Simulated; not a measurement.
Cell A: ZnS (zinc blende, F-43m), 2 atoms in the cell, k-point mesh 12×12×12 on the run's own vectors.
```cif
data_S4Zn4
_chemical_formula_sum 'Zn4 S4'
_space_group_name_H-M_alt 'F-43m'
_space_group_IT_number 216
_space_group_name_Hall 'F -4 2 3'
_cell_length_a 5.44314
_cell_length_b 5.44314
_cell_length_c 5.44314
_cell_angle_alpha 90.000
_cell_angle_beta 90.000
_cell_angle_gamma 90.000
loop_
_atom_site_label
_atom_site_type_symbol
_atom_site_symmetry_multiplicity
_atom_site_Wyckoff_symbol
_atom_site_fract_x
_atom_site_fract_y
_atom_site_fract_z
_atom_site_occupancy
Zn1 Zn 4 a 0.00000 0.00000 0.00000 1
S1 S 4 d 0.75000 0.75000 0.75000 1
```
(The calculation used a cell of 2 atoms; values per cell refer to that cell.)

Cell B: ZnSe (zinc blende, F-43m), 2 atoms in the cell, k-point mesh 10×10×10 on the run's own vectors.
ZnSe is modelled in the cubic space group F-43m (No. 216), the zinc blende structure, Pearson symbol cF8. Cell: a = b = c = 5.7319 Å, α = β = γ = 90.00°. Zn on 4a has 4 Se at 2.482 Å (tetrahedral). Se on 4d sees 4 Zn at 2.482 Å (tetrahedral). (Neighbours: up to the widest gap in distance over summed covalent radii, below 1.35, at either atom; cation-cation and far metal-metal contacts left out.)
(The calculation used a cell of 2 atoms; values per cell refer to that cell.)

Cell C: ZnTe (zinc blende, F-43m), 2 atoms in the cell, k-point mesh 10×10×10 on the run's own vectors.
```
ZnTe
1.0
    0.00000     3.09023     3.09023
    3.09023     0.00000     3.09023
    3.09023     3.09023     0.00000
Zn Te
1 1
Direct
  0.00000   0.00000   0.00000
  0.75000   0.75000   0.75000
```

Computed with an electronic-structure code (plane waves, PAW), its PAW set soft_1, cutoff 420 eV. The structures are at rest with PBE; other levels are single points on them. HSE06 runs on coarser k-point meshes, which give the PBE gaps of the finer ones within 0.03 eV. Neutral cells; Fermi-Dirac smearing of at most 0.05 eV in the solids, energies taken to zero width. The lattices are those relaxed with PBE, so at other levels the solids can be strained. Spin-orbit coupling is left out. A dispersion term ran beside these levels; it doesn't touch the electrons. Gaps are highest filled to lowest empty Kohn-Sham level on the run's k-point mesh, states of defects and surfaces included; edges off the mesh make the true gap smaller, and under 0.08 eV counts as none.

Problem. Put the candidates in order of band gap (eV), lowest first, for HSE06.

Solution. C (2.07), B (2.26), A (3.23)

The program is a quantum-chemistry and plane-wave code.
